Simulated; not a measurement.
**HfO2: response to strain**

The parent structure is HfO$_{2}$ in the fluorite structure (space group Fm-3m, No. 225; a = 5.0010 Å). Axes: x, y, z lie along the cube axes.

Strains are applied to the cell and any free atomic positions relax; under biaxial strain the out-of-plane vector relaxes too.

Method: LDA/PAW, spin-orbit coupling left out.

Notes on the quantities. in-plane stress: mean in-plane stress (compression positive).

```csv
variant,electron mass,in-plane stress,band gap,ratio −ε⊥/ε∥
base,"1.1 mₑ along k, 0.68 mₑ across (at X)",–,3.66 eV,–
"biaxial strain −3.00 %, plane normal [001], relaxed out of plane","0.33 mₑ out of plane, 0.95 mₑ in plane (at Γ)",+22.5 GPa,3.29 eV,0.44
"biaxial strain −2.00 %, plane normal [001], relaxed out of plane","0.36 mₑ out of plane, 0.99 mₑ in plane (at Γ)",+14.5 GPa,3.49 eV,0.42
"biaxial strain −1.50 %, plane normal [001], relaxed out of plane","0.38 mₑ out of plane, 1.0 mₑ in plane (at Γ)",+10.7 GPa,3.57 eV,0.42
"biaxial strain −1.00 %, plane normal [001], relaxed out of plane",–,+7.0 GPa,3.64 eV,0.41
"biaxial strain −0.50 %, plane normal [001], relaxed out of plane","1.1 mₑ along k, 0.68 mₑ across (at X)",+3.4 GPa,3.65 eV,–
"biaxial strain +1.00 %, plane normal [001], relaxed out of plane","1.1 mₑ along k, 0.68 mₑ across (at X)",-6.6 GPa,3.52 eV,0.38
"biaxial strain +2.00 %, plane normal [001], relaxed out of plane","1.7 mₑ out of plane, 0.54 mₑ in plane (at Γ)",-12.7 GPa,3.35 eV,0.37
"biaxial strain +2.50 %, plane normal [001], relaxed out of plane","1.7 mₑ out of plane, 0.54 mₑ in plane (at Γ)",-15.6 GPa,3.25 eV,0.36
"biaxial strain +3.00 %, plane normal [001], relaxed out of plane","1.7 mₑ out of plane, 0.54 mₑ in plane (at Γ)",-18.4 GPa,3.15 eV,0.36
```

With Hf present, leaving out spin-orbit coupling can change the band edges. Effective masses come from finite differences of ±0.01 Å⁻¹. Along k means along the line from Γ to the band edge. Stability against distortions was not tested. This is not the structure that HfO2 has at room temperature and ambient pressure.
